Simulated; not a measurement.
# Cohesive energy of SiNi (Pnma, No. 62) at several levels of theory

No measured value is used here.

| level (code) | value (eV/atom) | cell (Å³/atom) |
|---|---|---|
| LDA | 6.30 | 11.52 |
| PBE | 5.16 | 12.22 |
| PBEsol | 5.80 | 11.81 |
| r²SCAN | 5.12 | 11.92 |
| r²SCAN+rVV10 | 5.34 | 11.84 |

Free atoms are spin-polarised, in the lowest state found; at levels without +SOC their spin–orbit coupling is left out.  r²SCAN, r²SCAN+rVV10: the run has no spin polarisation, so it can have missed a magnetic state. Each level is taken at its own relaxed cell. Cutoffs differ between the levels. The program's density-functional and Hartree–Fock values are scalar-relativistic unless marked +SOC, with PAW data made under PBE.

The program is a code for electronic structure.
